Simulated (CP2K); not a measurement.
Troubleshooting CP2K: a failed run on ZnSnP2 (I-42d, 8 atoms in the cell). The aim is a self-consistent single point with DFT PBEsol, GPW, DZVP-MOLOPT-SR-GTH basis, GTH-PBE potentials (GTH_POTENTIALS).

Cell that was meant: a = 6.9357 Å, b = 6.9357 Å, c = 6.9357 Å, α = 131.90°, β = 131.90°, γ = 70.39°.

Part of the input:

```
      P       -2.35914632     0.88650755     3.91191504
    &END COORD
    &KIND Zn
      BASIS_SET DZVP-MOLOPT-SR-GTH-q12
      POTENTIAL GTH-PBE-q20
    &END KIND
    &KIND Sn
      BASIS_SET DZVP-MOLOPT-SR-GTH
```

The program printed (abridged):

```
 GLOBAL| Method name                                                        CP2K
 GLOBAL| Project name                                                     znsnp2
 GLOBAL| Run type                                                   ENERGY_FORCE

 CELL| Volume [angstrom^3]:                                           181.133031
 CELL| Vector a [angstrom]:       6.936     0.000     0.000   |a| =     6.935659
 CELL| Vector b [angstrom]:       2.328     6.533     0.000   |b| =     6.935658
 CELL| Vector c [angstrom]:      -4.632    -3.267     3.997   |c| =     6.935658
 CELL| Angle (b,c), alpha [degree]:                                   131.898926
 CELL| Angle (a,c), beta  [degree]:                                   131.898929
 CELL| Angle (a,b), gamma [degree]:                                    70.388709
 CELL| Numerically orthorhombic:                                              NO
 CELL| Periodicity                                                           XYZ

 *******************************************************************************
 *   ___                                                                       *
 *  /   \                                                                      *
 * [ABORT]                                                                     *
 *  \___/    Basis-set and pseudo-potential of atomic kind 'Zn' were optimized *
 *    |                   for different valence electron numbers.              *
 *  O/|                                                                        *
 * /| |                                                                        *
 * / \                                                    qs_kind_types.F:2782 *
 *******************************************************************************

 ===== Routine Calling Stack =====

            3 read_qs_kind
            2 create_qs_kind_set
            1 CP2K
Abort(1) on node 0 (rank 0 in comm 0): application called MPI_Abort(MPI_COMM_WORLD, 1) - process 0
```

Task: Read the log: what does the program object to, and what is the fix?

Result: The fault is a basis and a potential made for different valence counts; here the program stops on it instead of giving results. To fix it, match the valence of basis and potential. The program stopped before any SCF iteration.

An input that runs soundly differs in these lines (not the only fix; some lines may just follow from the change or write a value another way):
```diff
-      BASIS_SET DZVP-MOLOPT-SR-GTH-q12
-      POTENTIAL GTH-PBE-q20
+      BASIS_SET DZVP-MOLOPT-SR-GTH
+      POTENTIAL GTH-PBE-q12
```

With that input, the run converged in 18 iterations: free energy E − TS -4193.0249 eV; top of the valence band (on the code's own zero) 4.21 eV; gap on the k-point mesh 0.83 eV; pressure 1.00 GPa; largest force (vector length) 0.342 eV/Å (DFT PBEsol, GPW, DZVP-MOLOPT-SR-GTH basis, GTH-PBE potentials (GTH_POTENTIALS)).

On the sound input: the starting cell comes from a database of computed structures (which also holds hypothetical and non-ambient phases and stackings), without a prior relaxation at this level. Its lattice was rescaled by a random factor within 2.5 % of one. Values carry the incompleteness of an atom-centred basis. The potentials were made for another functional than the one used.
